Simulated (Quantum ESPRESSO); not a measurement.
## Parameter sweep on SrF₂ (Fm-3m, 3 atoms in the cell)

```yaml
crystal:
  lattice:
    - [0.00000, 2.91030, 2.91030]
    - [2.91030, 0.00000, 2.91030]
    - [2.91030, 2.91030, 0.00000]
  atoms:
    - { symbol: Sr, position: [0.00000, 0.00000, 0.00000] }
    - { symbol: F, position: [0.75000, 0.75000, 0.75000] }
    - { symbol: F, position: [0.25000, 0.25000, 0.25000] }
```

Base run A: PBE, SSSP 1.1.2 efficiency (PBE) pseudopotentials (Quantum ESPRESSO 7.5), self-consistent single point.

Its settings: ecutwfc = 40 Ry; ecutrho = 320 Ry; occupations = fixed; potentials = {Sr: Sr_pbe_v1.uspp.F.UPF, F: f_pbe_v1.4.uspp.F.UPF}; K_POINTS = automatic 7 7 7 0 0 0; nbnd = 16; conv_thr = 1e-10 Ry; mixing_beta = 0.7.

The starting cell comes from a database of computed structures (which also holds hypothetical and non-ambient phases and stackings), without a prior relaxation at this level. Its lattice was rescaled by a random factor within 2.5 % of one.

ΔF is the free energy per atom less that of run A. 

Run A gave: pressure (GPa) 0.92; gap on the mesh (eV) 6.902.

Runs:
- B: lattice scaled by 0.97
- C: lattice scaled by 0.97; ecutwfc: 40 Ry → 24 Ry; ecutrho: 320 Ry → 192 Ry
- D: lattice scaled by 0.985
- E: lattice scaled by 0.985; ecutwfc: 40 Ry → 24 Ry; ecutrho: 320 Ry → 192 Ry
- F: lattice scaled by 1.015
- G: lattice scaled by 1.015; ecutwfc: 40 Ry → 24 Ry; ecutrho: 320 Ry → 192 Ry
- H: lattice scaled by 1.03
- I: lattice scaled by 1.03; ecutwfc: 40 Ry → 24 Ry; ecutrho: 320 Ry → 192 Ry
- J: ecutwfc: 40 Ry → 24 Ry; ecutrho: 320 Ry → 192 Ry

**Question.** What does run E change against A?

**Answer.** The free energy goes up by 962 meV/atom, the pressure goes from 0.92 to -40.33 GPa and the gap on the mesh goes from 6.902 to 7.131 eV. The large energy rise and the negative pressure are artefacts of the 24 Ry cutoff, which is far from converged here (Pulay stress), and not effects of the compression. The same holds for the other runs at 24 Ry.

**Question.** What does run C change against A?

**Answer.** The free energy goes up by 999 meV/atom, the pressure goes from 0.92 to -38.35 GPa and the gap on the mesh goes from 6.902 to 7.390 eV.

**Question.** What does run F change against A?

**Answer.** The free energy rises by 1.0 meV/atom, the pressure goes from 0.92 to -1.90 GPa and the gap on the mesh goes from 6.902 to 6.660 eV.

| run | ΔF (meV/atom) | pressure (GPa) | gap on the mesh (eV) |
|---|---|---|---|
| A | 0.00 | 0.92 | 6.902 |
| B | 43.8 | 8.79 | 7.425 |
| C | 998.5 | -38.35 | 7.390 |
| D | 13.4 | 4.44 | 7.157 |
| E | 961.9 | -40.33 | 7.131 |
| F | 1.01 | -1.90 | 6.660 |
| G | 960.5 | -43.17 | 6.707 |
| H | 14.4 | -4.16 | 6.429 |
| I | 967.3 | -43.41 | 6.460 |
| J | 952.8 | -42.01 | 6.927 |
